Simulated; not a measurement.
System: Si2N2Se (Cmc2₁, No. 36, 10 atoms in the cell; start mp-1245915). Method: dielectric-dependent PBEsol hybrid (PAW).

Numerical settings: plane-wave cutoff 460 eV, 4×4×6 k mesh (along the axes of the cell as run), Fermi–Dirac smearing 0.01 eV, exact-exchange fraction 0.181 as found, scalar-relativistic PAW data made under PBE.

Cell (relaxed with PBEsol):

```cif
data_N4Se2Si4
_chemical_formula_sum 'Si4 Se2 N4'
_space_group_name_H-M_alt 'P 1'
_space_group_IT_number 1
_cell_length_a 6.05517
_cell_length_b 6.05517
_cell_length_c 4.87685
_cell_angle_alpha 90.000
_cell_angle_beta 90.000
_cell_angle_gamma 54.878
loop_
_space_group_symop_operation_xyz
  'x, y, z'
loop_
_atom_site_label
_atom_site_type_symbol
_atom_site_fract_x
_atom_site_fract_y
_atom_site_fract_z
_atom_site_occupancy
Si1 Si 0.45822 0.16719 0.90991 1
Si2 Si 0.54178 0.83281 0.40991 1
Si3 Si 0.83281 0.54178 0.90991 1
Si4 Si 0.16719 0.45822 0.40991 1
Se1 Se 0.21864 0.78136 0.26105 1
Se2 Se 0.78136 0.21864 0.76105 1
N1 N 0.40613 0.14933 0.25637 1
N2 N 0.59387 0.85067 0.75637 1
N3 N 0.85067 0.59387 0.25637 1
N4 N 0.14933 0.40613 0.75637 1
```

### Question
Predict the band gap and smallest direct gap on the k points sampled.

### Answer

- band gap: 4.01 eV (on the SCF k mesh) (indirect)
- smallest direct gap on the k points sampled: 4.29 eV

Note: cell and atoms aren't relaxed at this level (largest force component 0.14 eV/Å, pressure -2.6 GPa).

Spin–orbit coupling is not included.

The computed numbers hold no vibrational or temperature effects.

Computing time: about 14 core-minutes (a rough figure).

A start named mp-… is a Materials Project structure, which need not be a measured phase.
